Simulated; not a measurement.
Run on a (001) slab of NaF (cut from a parent of space group no. 225; 8 atoms in the cell): self-consistent single point.

Method: PBE (plane waves, PAW).

The change in words: vacuum of 20 angstrom (first run: 14 Å); efield.axis: default → 3; efield.dipole_correction: default → true. Reference geometry:
```xyz
8
Lattice="3.2837 0.0000 0.0000 -3.2837 3.2837 0.0000 0.0000 0.0000 20.9658" Properties=species:S:1:pos:R:3 pbc="T T T"
F     -1.6419     1.6419     9.3219
F      0.0000     0.0000     7.0000
F     -1.6419     1.6419    13.9658
F      0.0000     0.0000    11.6438
Na     0.0000     0.0000     9.3219
Na    -1.6419     1.6419     7.0000
Na     0.0000     0.0000    13.9658
Na    -1.6419     1.6419    11.6438
```

Reference input (self-consistent single point, DFT, PBE, plane waves, default PAW files): basis.ecutwfc = 420 eV; kpoints.mp_grid.grid = 10 10 1; hamiltonian.xc = pbe; hamiltonian.pseudopotentials = {kind: paw} (the program's default PAW files); scf.occupations.method = fermi_dirac; scf.occupations.width = 0.01 eV. This run's input differs from it in these lines:

Input:
```diff
@@ -4,12 +4,12 @@
     - [-3.28372600, 3.28372600, 0.00000000]
-    - [0.00000000, 0.00000000, 20.96580300]
+    - [0.00000000, 0.00000000, 26.96580400]
   atoms:
-    - { symbol: F, position_ang: [-1.64186300, 1.64186300, 9.32192016] }
-    - { symbol: F, position_ang: [0.00000000, 0.00000000, 6.99999941] }
-    - { symbol: F, position_ang: [-1.64186300, 1.64186300, 13.96580359] }
-    - { symbol: F, position_ang: [0.00000000, 0.00000000, 11.64379898] }
-    - { symbol: Na, position_ang: [0.00000000, 0.00000000, 9.32192016] }
-    - { symbol: Na, position_ang: [-1.64186300, 1.64186300, 6.99999941] }
-    - { symbol: Na, position_ang: [0.00000000, 0.00000000, 13.96580359] }
-    - { symbol: Na, position_ang: [-1.64186300, 1.64186300, 11.64379898] }
+    - { symbol: F, position_ang: [-1.64186300, 1.64186300, 12.32191627] }
+    - { symbol: F, position_ang: [0.00000000, 0.00000000, 9.99999876] }
+    - { symbol: F, position_ang: [-1.64186300, 1.64186300, 16.96580524] }
+    - { symbol: F, position_ang: [0.00000000, 0.00000000, 14.64380683] }
+    - { symbol: Na, position_ang: [0.00000000, 0.00000000, 12.32191627] }
+    - { symbol: Na, position_ang: [-1.64186300, 1.64186300, 9.99999876] }
+    - { symbol: Na, position_ang: [0.00000000, 0.00000000, 16.96580524] }
+    - { symbol: Na, position_ang: [-1.64186300, 1.64186300, 14.64380683] }
 basis:
@@ -21,2 +21,5 @@
   pseudopotentials: { kind: paw }
+efield:
+  axis: 3
+  dipole_correction: true
 scf:
@@ -26,3 +29,2 @@
   eigenvalues: true
-  stress: true
```

Log, with long lists cut:

```
SCF iter   1: F=—  HF=-9189.362352 eV  |F-HF|=—  |Δ(HF+E_count)|=         —  Δρ=4.11e-4  dr2=2.10e-3  ethr=1.77e-3  p=-0.000 e·Å  D=-6.97e-8 V/Å  ΔV_dip=0.00 eV  dr2_dipole=3.18e-12  V_vac-E_F(+/−)=4.07/4.07 eV  ⟨swp⟩=7.2  Hψ=3495  notcnv=0
all-band conjugate gradients solve this SCF's bands
efield: sawtooth ramp at fractional position 0.9500 (placed from the atoms, in the widest stretch of the axis that holds none …
   [... lines left out ...]
SCF iter   7: F=-9189.360677 eV  HF=-9189.360677 eV  |F-HF|=6.06e-8  |Δ(HF+E_count)|=   7.08e-8  Δρ=1.39e-6  dr2=3.05e-9  ethr=2.88e-11  p=0.000 e·Å  D=1.55e-8 V/Å  ΔV_dip=-0.00 eV  dr2_dipole=7.27e-16  V_vac-E_F(+/−)=3.85/3.85 eV  ⟨swp⟩=6.0  Hψ=3008  notcnv=0…
Mixer restart at iter 7: flushing history
SCF iter   8: F=-9189.360677 eV  HF=-9189.360677 eV  |F-HF|=7.32e-9  |Δ(HF+E_count)|=   6.46e-8  Δρ=2.16e-6  dr2=8.14e-9  ethr=4.77e-12  p=0.000 e·Å  D=4.56e-8 V/Å  ΔV_dip=-0.00 eV  dr2_dipole=4.56e-16  V_vac-E_F(+/−)=3.86/3.86 eV  ⟨swp⟩=6.3  Hψ=3219  notcnv=0…
SCF 1 converged in 8 iterations: F = -9189.360677 eV  dr2 = 8.14e-9
an eigenvalue changed by more than its tolerance at an iteration that met the thresholds in force, so the SCF went on 2 times, its first undamped step at …
Free energy (F): -9189.360677 eV
Internal energy: -9189.360677 eV  (E = F + TS)
E sigma→0 (E₀):  -9189.360677 eV
Fermi energy:    -1.206999 eV
Dipole field:    D = 0.000000 V/Å  (p = 0.000000 e·Å, saw-weighted, corrected)
Work function:   Φ+ = 3.8552 eV   Φ− = 3.8552 eV
Levels:          The Fermi level and band energies are counted from a zero that moves with the ramp; work functions are not
--- Forces (eV/Å), atoms counted from 1 ---
  atom   1  F     -0.00000000    -0.00000000    -0.01386672
  atom   2  F     -0.00000000     0.00000000    -0.13473685
  atom   3  F      0.00000000    -0.00000000     0.13461027
  atom   4  F      0.00000000     0.00000000     0.01399184
  atom   5  Na    -0.00000000    -0.00000000    -0.00547922
  atom   6  Na     0.00000000     0.00000000     0.03180876
  atom   7  Na    -0.00000000     0.00000000    -0.03193071
  atom   8  Na     0.00000000     0.00000000     0.00560111
```

The run converged in 8 iterations. Against the reference run the free energy is nearly the same (within 1 meV/atom), the largest force stays at 0.135 eV/Å and the gap on the mesh goes from 5.602 to 5.614 eV. The slab is an insulator and its Fermi level is only a point near the middle of the gap, so the printed work function of 3.86 eV is not the energy needed to remove an electron; that is counted from the top of the valence band and is larger.

The starting cell has typed, rounded lattice constants, without a prior relaxation at this level. The slab is cut from that crystal, and its faces are unrelaxed. Its lattice was rescaled by up to half a per cent. Spin polarisation is off, as suits a closed-shell ionic insulator; a gap of a slab can lie between surface states.
